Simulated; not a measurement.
Start of a relaxation of Ag-slab on La2O3(0001)-slab (a run towards one local minimum of the spacing) (with O of the lower layer towards Ag of the upper; layers strained to one cell):

```
CELL_PARAMETERS angstrom
      7.70089     0.00000     0.00000
     -3.85045     6.66917     0.00000
      0.00000     0.00000    37.89100
ATOMIC_POSITIONS crystal
  O  0.16667 0.33333 0.23752
  O  0.16667 0.83333 0.23752
  O  0.66667 0.33333 0.23752
  O  0.66667 0.83333 0.23752
  La 0.33333 0.16667 0.25529
  La 0.33333 0.66667 0.25529
  La 0.83333 0.16667 0.25529
  La 0.83333 0.66667 0.25529
  O  0.00000 0.00000 0.29486
  O  0.00000 0.50000 0.29486
  O  0.50000 0.00000 0.29486
  O  0.50000 0.50000 0.29486
  La 0.16667 0.33333 0.33443
  La 0.16667 0.83333 0.33443
  La 0.66667 0.33333 0.33443
  La 0.66667 0.83333 0.33443
  O  0.33333 0.16667 0.35220
  O  0.33333 0.66667 0.35220
  O  0.83333 0.16667 0.35220
  O  0.83333 0.66667 0.35220
  O  0.16667 0.33333 0.39904
  O  0.16667 0.83333 0.39904
  O  0.66667 0.33333 0.39904
  O  0.66667 0.83333 0.39904
  La 0.33333 0.16667 0.41681
  La 0.33333 0.66667 0.41681
  La 0.83333 0.16667 0.41681
  La 0.83333 0.66667 0.41681
  O  0.00000 0.00000 0.45638
  O  0.00000 0.50000 0.45638
  O  0.50000 0.00000 0.45638
  O  0.50000 0.50000 0.45638
  La 0.16667 0.33333 0.49595
  La 0.16667 0.83333 0.49595
  La 0.66667 0.33333 0.49595
  La 0.66667 0.83333 0.49595
  O  0.33333 0.16667 0.51372
  O  0.33333 0.66667 0.51372
  O  0.83333 0.16667 0.51372
  O  0.83333 0.66667 0.51372
  Ag 0.19048 0.23810 0.57644
  Ag 0.33333 0.66667 0.57644
  Ag 0.47619 0.09524 0.57644
  Ag 0.61905 0.52381 0.57644
  Ag 0.76191 0.95238 0.57644
  Ag 0.90476 0.38095 0.57644
  Ag 0.04762 0.80952 0.57644
  Ag 0.38095 0.47619 0.63845
  Ag 0.52381 0.90476 0.63845
  Ag 0.66667 0.33333 0.63845
  Ag 0.80952 0.76190 0.63845
  Ag 0.95238 0.19048 0.63845
  Ag 0.09524 0.61905 0.63845
  Ag 0.23810 0.04762 0.63845
  Ag 0.42857 0.28571 0.70047
  Ag 0.57143 0.71429 0.70047
  Ag 0.71429 0.14286 0.70047
  Ag 0.85714 0.57143 0.70047
  Ag 0.00000 0.00000 0.70047
  Ag 0.14286 0.42857 0.70047
  Ag 0.28571 0.85714 0.70047
  Ag 0.19048 0.23810 0.76248
  Ag 0.33333 0.66667 0.76248
  Ag 0.47619 0.09524 0.76248
  Ag 0.61905 0.52381 0.76248
  Ag 0.76191 0.95238 0.76248
  Ag 0.90476 0.38095 0.76248
  Ag 0.04762 0.80952 0.76248
```

These are PBE+D3(BJ) (plane waves to 420 eV, PAW) values and carry that method's errors. Scalar-relativistic, without spin–orbit coupling. Its k-point mesh 5×5×1, Fermi–Dirac width 0.05 eV. A dipole correction is on.

Held fixed: the whole cell; x and y of atoms 55, 56, 57, 58, 59, 60, 61, 62, 63, 64, 65, 66, 67, 68 are held; free forces relaxed under 0.02 eV/Å.

Problem. What does it relax into, and how much energy is released?

Solution. The energy falls by 0.335 eV, and the end has space group P3, which the start had and the run cannot lower; the largest move of an atom within the cell is 0.234 Å (Ag41).

```
CELL_PARAMETERS angstrom
      7.70089     0.00000     0.00000
     -3.85045     6.66917     0.00000
      0.00000     0.00000    37.89100
ATOMIC_POSITIONS crystal
  O  0.16667 0.33335 0.23192
  O  0.16667 0.83333 0.23192
  O  0.66667 0.33333 0.23187
  O  0.66665 0.83333 0.23192
  La 0.33339 0.16669 0.24957
  La 0.33333 0.66667 0.24959
  La 0.83331 0.16669 0.24957
  La 0.83331 0.66661 0.24957
  O  0.00000 0.00000 0.29065
  O  0.99988 0.49995 0.29063
  O  0.50006 0.00012 0.29063
  O  0.50005 0.49994 0.29063
  La 0.16663 0.33326 0.33119
  La 0.16663 0.83337 0.33119
  La 0.66667 0.33333 0.33124
  La 0.66674 0.83337 0.33119
  O  0.33349 0.16675 0.34953
  O  0.33333 0.66667 0.34946
  O  0.83325 0.16675 0.34953
  O  0.83325 0.66651 0.34953
  O  0.16646 0.33295 0.39657
  O  0.16648 0.83354 0.39657
  O  0.66667 0.33333 0.39687
  O  0.66705 0.83352 0.39657
  La 0.33300 0.16653 0.41497
  La 0.33333 0.66667 0.41489
  La 0.83347 0.16647 0.41497
  La 0.83353 0.66700 0.41497
  O  0.00000 0.00000 0.45537
  O  0.00200 0.50108 0.45528
  O  0.49908 0.99800 0.45528
  O  0.49892 0.50092 0.45528
  La 0.16628 0.33308 0.49615
  La 0.16680 0.83372 0.49615
  La 0.66667 0.33333 0.49580
  La 0.66692 0.83320 0.49615
  O  0.33395 0.16677 0.51252
  O  0.33333 0.66667 0.51333
  O  0.83323 0.16718 0.51252
  O  0.83282 0.66605 0.51252
  Ag 0.19264 0.23615 0.58256
  Ag 0.33333 0.66667 0.57821
  Ag 0.47342 0.09493 0.58091
  Ag 0.62151 0.52658 0.58091
  Ag 0.76385 0.95649 0.58256
  Ag 0.90507 0.37849 0.58091
  Ag 0.04351 0.80736 0.58256
  Ag 0.38255 0.47920 0.64225
  Ag 0.52080 0.90335 0.64225
  Ag 0.66667 0.33333 0.64221
  Ag 0.80834 0.76264 0.64341
  Ag 0.95430 0.19166 0.64341
  Ag 0.09665 0.61745 0.64225
  Ag 0.23736 0.04570 0.64341
  Ag 0.42857 0.28571 0.70358
  Ag 0.57143 0.71429 0.70396
  Ag 0.71429 0.14286 0.70358
  Ag 0.85714 0.57143 0.70358
  Ag 0.00000 0.00000 0.70435
  Ag 0.14286 0.42857 0.70396
  Ag 0.28571 0.85714 0.70396
  Ag 0.19048 0.23810 0.76594
  Ag 0.33333 0.66667 0.76601
  Ag 0.47619 0.09524 0.76567
  Ag 0.61905 0.52381 0.76567
  Ag 0.76190 0.95238 0.76594
  Ag 0.90476 0.38095 0.76567
  Ag 0.04762 0.80952 0.76594
```
